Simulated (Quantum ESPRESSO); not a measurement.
Worked example: self-consistent single point of InN (P1, 4 atoms in the cell) in Quantum ESPRESSO.

Computed with PBE, PseudoDojo standard norm-conserving (PBE) pseudopotentials (plane waves; Quantum ESPRESSO).

The change in words: atoms moved at random. Reference geometry:
```yaml
crystal:
  lattice:
    - [3.55879, 0.00000, 0.00000]
    - [-1.77939, 3.08200, 0.00000]
    - [0.00000, 0.00000, 5.74575]
  atoms:
    - { symbol: In, position: [0.66667, 0.33333, 0.50048] }
    - { symbol: In, position: [0.33333, 0.66667, 0.00048] }
    - { symbol: N, position: [0.66667, 0.33333, 0.87952] }
    - { symbol: N, position: [0.33333, 0.66667, 0.37952] }
```

Reference input (self-consistent single point, DFT, PBE, plane waves, PseudoDojo standard norm-conserving (PBE) pseudopotentials): ecutwfc = 85 Ry; occupations = smearing; smearing = fermi-dirac; degauss = 0.0073499 Ry; potentials = {In: In.upf, N: N.upf}; K_POINTS = automatic 7 7 4 0 0 0; conv_thr = 1e-10 Ry; mixing_beta = 0.7. This run's input differs from it in these lines:

```diff
@@ -25,6 +25,6 @@
 ATOMIC_POSITIONS {crystal}
-In    0.6666666667    0.3333333333    0.5004800000
-In    0.3333333333    0.6666666667    0.0004800000
-N     0.6666666667    0.3333333333    0.8795200000
-N     0.3333333333    0.6666666667    0.3795200000
+In    0.7089810000    0.3528840000    0.5061790000
+In    0.3180560000    0.6520150000    0.0055100000
+N     0.6483040000    0.3177210000    0.8632620000
+N     0.3246590000    0.6773800000    0.3850490000
 K_POINTS {automatic}
@@ -32,4 +32,4 @@
 CELL_PARAMETERS {bohr}
-   6.7251307860     0.0000000000     0.0000000000
-  -3.3625653930     5.8241341044     0.0000000000
+   6.7251308761     0.0000000000     0.0000000000
+  -3.3625654381     5.8241340264     0.0000000000
    0.0000000000     0.0000000000    10.8578844319
```

Output (repeated stretches shortened):

```
     Self-consistent Calculation

     iteration #  1     ecut=    85.00 Ry     beta= 0.70

     total energy              =    -306.56256526 Ry
     estimated scf accuracy    <       1.35053465 Ry

     iteration #  2     ecut=    85.00 Ry     beta= 0.70

     total energy              =    -306.90733064 Ry
     estimated scf accuracy    <       2.09760826 Ry

     iteration #  3     ecut=    85.00 Ry     beta= 0.70

     total energy              =    -307.23754369 Ry
     estimated scf accuracy    <       0.02491533 Ry

   [... 9 blocks of this kind left out ...]

     iteration # 13     ecut=    85.00 Ry     beta= 0.70

     total energy              =    -307.25275790 Ry
     estimated scf accuracy    <          1.8E-10 Ry

     iteration # 14     ecut=    85.00 Ry     beta= 0.70
     End of self-consistent calculation

     the Fermi energy is     9.7405 ev

!    total energy              =    -307.25275790 Ry
     estimated scf accuracy    <          1.9E-12 Ry
     smearing contrib. (-TS)   =      -0.00031257 Ry
     internal energy E=F+TS    =    -307.25244533 Ry

     convergence has been achieved in  14 iterations

     Forces acting on atoms (cartesian axes, Ry/au):

     atom    1 type  1   force =    -0.06950496   -0.02834946   -0.02891952
     atom    2 type  1   force =     0.00005913    0.00259895   -0.01185495
     atom    3 type  2   force =     0.00074688    0.00111726    0.07133210
     atom    4 type  2   force =     0.06869895    0.02463326   -0.03055764

     Total force =     0.134046     Total SCF correction =     0.000002

          total   stress  (Ry/bohr**3)                   (kbar)     P=       44.28
   0.00025089   0.00026332  -0.00022667           36.91       38.74      -33.34
   0.00026332   0.00011670  -0.00010785           38.74       17.17      -15.86
  -0.00022667  -0.00010785   0.00053544          -33.34      -15.86       78.77

   JOB DONE.
```

The run converged in 14 iterations. Against the reference run the free energy goes up by 66.3 meV/atom, the pressure goes from 2.86 to 4.43 GPa and the largest force goes from 0.003 to 2.068 eV/Å.

The starting cell comes from a database of computed structures (which also holds hypothetical and non-ambient phases and stackings), without a prior relaxation at this level. Its lattice was rescaled by a random factor within 2.5 % of one. For this run, on top of that: atoms moved at random. With a pressure of about 4 GPa the cell is away from its equilibrium volume at this level. Forces in this geometry exceed 1 eV/Å. The run gives no clean gap (levels at the Fermi energy touch, overlap or are partly filled at this smearing), which alone does not show that the compound is a metal.

Cost on one core of a shared machine: roughly 4 min.
